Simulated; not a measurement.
The parent structure is Cr in the bcc (W type) structure (space group Im-3m, No. 229; a = 2.814 Å; non-magnetic).

The other end (x = 1) is Fe in the bcc (W type) structure (space group Im-3m, No. 229; ferromagnetic): 10.82 Å³/atom, gap zero.

Method: PBEsol (plane waves to 420 eV, PAW, scalar-relativistic without spin-orbit coupling).

Base values:

```
Item                  Result
-------------------  -------
Largest site moment  0.00 μB
```

The change: a fraction x = 0.5 of the Cr sites is given to Fe, ordered in a cell of 4 atoms (starting symmetry Fd-3m) and fully relaxed.

Tabulated Pauling electronegativity and covalent radius: Cr 1.66, 1.39 Å; Fe 1.83, 1.32 Å.

Starting cell:

```xyz
4
Lattice="-2.8007 -2.8007 0.0000 -2.8007 0.0000 -2.8007 0.0000 -2.8007 -2.8007" Properties=species:S:1:pos:R:3 pbc="T T T"
Fe     0.0000     0.0000     0.0000
Fe    -1.4003    -1.4003    -1.4003
Cr    -2.8007    -2.8007    -2.8007
Cr    -4.2010    -4.2010    -4.2010
```

Q: Predict the new mixing energy.

A: The mixing energy is +0.07 eV/atom (to 0.01 eV only: unlike meshes or grids).

Q: What does the calculation give for the largest site moment after the change?

A: The largest site moment goes from zero to 1.75 μB.

The magnetic state is the one reached from the starting moments; the real material's order can differ, and small cells can't hold many antiferromagnetic ones. These are small ordered cells, not random alloys; other orderings at the same x differ. Stability against distortions was not tested. Seeded moments were not kept for the base. Spin-polarised in the final run: CrFe and Fe; the other runs are not. Real Cr is antiferromagnetic at low temperature and ambient pressure, an order that this cell doesn't hold.

The program is a code for electronic structure.
